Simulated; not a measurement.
The starting structures come from a database of crystals and need not be the phases stable at ambient conditions.

Input:

```yaml
crystal:
  lattice:
    - [3.87847, 0.00000, 0.00000]
    - [0.00000, 5.48498, 0.00000]
    - [1.93923, 2.74249, 1.93923]
  atoms:
    - { symbol: Na, position: [0.50000, 0.25000, 0.00000] }
    - { symbol: Na, position: [0.50000, 0.75000, 0.00000] }
    - { symbol: O, position: [0.00000, 0.00000, 0.00000] }
```

The cell is taken as given.

Transport runs along the normal of the first two printed cell vectors, the (110) plane of the conventional cell.

The gap is the functional's own. No spin-orbit coupling. Mid-gap values are those at the computed energy nearest the middle.

**Question.** Estimate the band gap and the smallest decay constant κ at mid-gap that r2SCAN returns for this system.

**Answer.** Gap 2.65 eV on a 16×16×16 mesh; κ = 0.270 1/Å, at the zone centre.
